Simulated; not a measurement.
A stack in vacuum: HfS2 (√13×√13) on MoSe2 (4×4), twisted by 166.1° (MoSe2 trigonal-prismatic (1H); HfS2 octahedral (1T); layers strained to one cell).

Method: PBE+D3(BJ) (plane waves to 420 eV, PAW). Spin–orbit coupling is left out; the runs are not spin-polarised; PBE gaps are too small against experiment. Its k-point mesh 3×3×1, Fermi–Dirac width 0.01 eV. A dipole correction is on.

Question: Predict its spacing, binding, gap and band alignment.

Answer: 
| Quantity | Value |
|---|---|
| gap between facing atomic planes | 3.19 Å |
| step of the vacuum level across the stack (top less bottom) | +0.14 eV |
| in-plane strain of HfS2 against the same sheet relaxed alone | +0.7 % |
| interaction energy of the frozen layers | -23.3 meV/Å² |
| interaction energy without the D3 term at this geometry | +4.6 meV/Å² |
| PBE gap over the mesh and listed points off it | 0.30 eV |
| valence and conduction edges under the vacuum level of the lower face | 5.28 and 4.98 eV |
| valence and conduction offsets, upper less lower, from the shift of the potential inside the sheets | -0.98 and -1.24 eV |
| pair of offsets from the separate layers' vacuum levels | -1.10 and -1.36 eV |
| alignment | type II (staggered) |
